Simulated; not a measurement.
A structure of Os 2H with hex-I2 stacking, 14 layers off equilibrium:

```
CELL_PARAMETERS angstrom
      2.75451     0.00000     0.00000
     -1.37725     2.38547     0.00000
      0.00000     0.00000    30.42720
ATOMIC_POSITIONS crystal
  Os 0.00000 0.00000 0.00000
  Os 0.33333 0.66667 0.07143
  Os 0.00000 0.00000 0.14286
  Os 0.33333 0.66667 0.21429
  Os 0.00000 0.00000 0.28571
  Os 0.33333 0.66667 0.35714
  Os 0.66667 0.33333 0.42857
  Os 0.00000 0.00000 0.50000
  Os 0.66667 0.33333 0.57143
  Os 0.00000 0.00000 0.64286
  Os 0.66667 0.33333 0.71429
  Os 0.00000 0.00000 0.78571
  Os 0.66667 0.33333 0.85714
  Os 0.33333 0.66667 0.92857
```

All values below come from PBE (plane waves to 420 eV, PAW). Spin–orbit coupling is left out. Its k-point mesh 27×27×3, Fermi–Dirac width 0.1 eV.

What forces act on the atoms (eV/Å, in the order given), and what is the pressure?


```
atom     Fx     Fy      Fz
----  -----  -----  ------
Os1   0.000  0.000   0.467
Os2   0.000  0.000  -0.281
Os3   0.000  0.000   0.000
Os4   0.000  0.000   0.281
Os5   0.000  0.000  -0.467
Os6   0.000  0.000  -0.717
Os7   0.000  0.000   0.717
Os8   0.000  0.000   0.467
Os9   0.000  0.000  -0.281
Os10  0.000  0.000   0.000
Os11  0.000  0.000   0.281
Os12  0.000  0.000  -0.467
Os13  0.000  0.000  -0.717
Os14  0.000  0.000   0.717
```

Pressure: 0.77 GPa.
